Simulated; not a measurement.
Rutile ZnF2, treated with PBEsol (plane waves, PAW).

Run with plane-wave cutoff 520 eV, 8×8×12 k mesh (along the axes of the cell as run), Fermi–Dirac smearing 0.01 eV, scalar-relativistic PAW data made under PBE.

Cell (measured lattice):

```cif
data_F4Zn2
_chemical_formula_sum 'Zn2 F4'
_space_group_name_H-M_alt 'P 1'
_space_group_IT_number 1
_cell_length_a 4.70400
_cell_length_b 4.70400
_cell_length_c 3.13400
_cell_angle_alpha 90.000
_cell_angle_beta 90.000
_cell_angle_gamma 90.000
loop_
_space_group_symop_operation_xyz
  'x, y, z'
loop_
_atom_site_label
_atom_site_type_symbol
_atom_site_fract_x
_atom_site_fract_y
_atom_site_fract_z
_atom_site_occupancy
Zn1 Zn 0.00000 0.00000 0.00000 1
Zn2 Zn 0.50000 0.50000 0.50000 1
F1 F 0.30240 0.30240 0.00000 1
F2 F 0.80240 0.19760 0.50000 1
F3 F 0.19760 0.80240 0.50000 1
F4 F 0.69760 0.69760 0.00000 1
```

### Question
Give the computed band gap.

### Answer

- band gap: 3.41 eV (direct)

Measured, for comparison: band gap 7.5 ± 0.5 eV (temperature not stated, midpoint of the printed range; as tabulated in Kurzydłowski et al. (2020), arXiv:1912.01850). Computed (rounded) less measured: band gap -4.09 eV.

Note: cell and atoms aren't relaxed at this level (largest force component 0.05 eV/Å, pressure 0.2 GPa).

Computed values are for the static lattice.

Cost on a shared machine: about 40 core-seconds (a rough figure).
